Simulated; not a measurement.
Start of a relaxation of rock-salt ScAs (0 0 1) on zinc-blende GaP (0 0 1) (film strained to the substrate, faces as cut), prepared with a machine-learned potential:

```yaml
crystal:
  lattice:
    - [3.89423, 0.00000, -0.00400]
    - [0.00000, 3.89423, 0.00183]
    - [0.94584, -1.60993, 27.05049]
  atoms:
    - { symbol: Ga, position: [0.96271, 0.06180, 0.14849] }
    - { symbol: Ga, position: [0.48245, 0.52042, 0.04883] }
    - { symbol: Ga, position: [0.91187, 0.14669, 0.35230] }
    - { symbol: Ga, position: [0.43718, 0.60407, 0.25007] }
    - { symbol: Ga, position: [0.88285, 0.22310, 0.55237] }
    - { symbol: Ga, position: [0.38752, 0.68810, 0.45297] }
    - { symbol: P, position: [0.97247, 0.54062, 0.09711] }
    - { symbol: P, position: [0.92495, 0.62564, 0.30127] }
    - { symbol: P, position: [0.45064, 0.08295, 0.19878] }
    - { symbol: P, position: [0.87622, 0.70479, 0.50364] }
    - { symbol: P, position: [0.39969, 0.16785, 0.40328] }
    - { symbol: As, position: [0.64385, 0.39773, 0.75291] }
    - { symbol: As, position: [0.16125, 0.85891, 0.64644] }
    - { symbol: As, position: [0.59634, 0.48236, 0.95788] }
    - { symbol: As, position: [0.12018, 0.93880, 0.85287] }
    - { symbol: Sc, position: [0.14465, 0.89617, 0.74876] }
    - { symbol: Sc, position: [0.65880, 0.36143, 0.65542] }
    - { symbol: Sc, position: [0.10117, 0.97999, 0.95211] }
    - { symbol: Sc, position: [0.61991, 0.43854, 0.85236] }
```

Level of theory: PBE (plane waves to 420 eV, PAW). No spin–orbit coupling; the runs are not spin-polarised. Its k-point mesh 8×8×1, Fermi–Dirac width 0.05 eV.

Held fixed: cell quantities a, b, gamma; free forces relaxed under 0.04 eV/Å.

Q: What does it relax into, and how much energy is released?

A: The energy falls by 0.295 eV, and the end has space group P1.

```yaml
crystal:
  lattice:
    - [3.89359, 0.00018, -0.07051]
    - [0.00017, 3.89418, 0.01923]
    - [0.48338, -1.48889, 26.87622]
  atoms:
    - { symbol: Ga, position: [0.97175, 0.06139, 0.14726] }
    - { symbol: Ga, position: [0.46246, 0.52668, 0.04528] }
    - { symbol: Ga, position: [0.97046, 0.13281, 0.35219] }
    - { symbol: Ga, position: [0.47108, 0.59756, 0.24983] }
    - { symbol: Ga, position: [0.85143, 0.19506, 0.55737] }
    - { symbol: Ga, position: [0.47490, 0.66848, 0.45459] }
    - { symbol: P, position: [0.96395, 0.54278, 0.09459] }
    - { symbol: P, position: [0.97131, 0.61453, 0.30042] }
    - { symbol: P, position: [0.47193, 0.07919, 0.19796] }
    - { symbol: P, position: [0.97271, 0.68197, 0.50605] }
    - { symbol: P, position: [0.47014, 0.15015, 0.40284] }
    - { symbol: As, position: [0.57495, 0.41984, 0.75292] }
    - { symbol: As, position: [0.08638, 0.86786, 0.64653] }
    - { symbol: As, position: [0.60810, 0.49237, 0.95750] }
    - { symbol: As, position: [0.07689, 0.95513, 0.85372] }
    - { symbol: Sc, position: [0.07353, 0.92195, 0.75100] }
    - { symbol: Sc, position: [0.58224, 0.36729, 0.65383] }
    - { symbol: Sc, position: [0.10734, 0.99016, 0.95159] }
    - { symbol: Sc, position: [0.57316, 0.45477, 0.85242] }
```
